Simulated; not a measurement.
## SnSb: strain tensor (xx, yy, zz, yz, xz, xy) = (+0.17, +1.56, +1.30, −0.73, −1.23, −0.31) %

The reference is SnSb in the rock salt structure (space group Fm-3m, No. 225; a = 6.088 Å; relaxed with 0.1 eV smearing). Axes: x, y, z lie along the cube axes.

One thing is altered: strain tensor (xx, yy, zz, yz, xz, xy) = (+0.17, +1.56, +1.30, −0.73, −1.23, −0.31) %; the atoms relax in the strained cell.

Method: plane-wave PAW DFT at the PBEsol level (unnamed code 420 eV), no SOC. k-mesh 16×16×16 (Γ-centred); smearing 0.1 eV (Fermi–Dirac).

```csv
quantity,base,changed,shift
volume per atom,28.21 Å³,29.06 Å³,+0.856 Å³
space group,Fm-3m (No. 225),P-1 (No. 2),–
energy relative to the base (free energy F),0 meV/atom,+6.7 meV/atom,+6.7 meV/atom
band gap,zero,zero,–
"stress (xx, yy, zz, yz, xz, xy; compression positive)",–,"(-0.7, -2.2, -1.9, 0.2, 0.4, 0.1) GPa",–
```

Final structure:

```
SnSb
1.0
   -0.04673     3.06942     3.06151
    3.01174    -0.03135     3.04614
    3.03990     3.08221    -0.05951
Sn Sb
1 1
Direct
  0.50000   0.50000   0.50000
  0.00000   0.00000   0.00000
```

Whether these cells are dynamically stable was not tested. The final runs are not spin-polarised. An odd electron count without spin: SnSb.
